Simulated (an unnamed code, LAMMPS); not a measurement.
**Random Si-Ge alloy, 4x4x4 cubic cells, lattice parameter by Vegard's rule**

Cell 22.87 × 22.87 × 22.87 Å, Si75Ge437, 512 atoms. Prepared with Tersoff's 1989 multicomponent potential (SiCGe.tersoff) run with LAMMPS: minimisation. 

That structure was relaxed on with PBE, support functions at accuracy medium on the grid of 370 eV run with the unnamed code. Basis: localised support functions (accuracy medium) on a full density matrix. k-points: zone centre alone; occupations: Fermi-Dirac, 0.020 eV; spin polarisation not allowed. No spin-orbit coupling. The cell is the same in both and held fixed; it is under a tension of 3.6 GPa by Tersoff's potential and 0.2 GPa by PBE.

### Question
What does DFT change in the classical structure?

### Answer
The energy falls by 0.4 meV an atom over 2 steps; atoms move by 0.013 Å root mean square, 0.03 Å at most.
```csv
quantity,classical minimum,after DFT steps
4-fold atoms (%),100.0,100.0
spread of bond angles (°),0.7,0.9
```
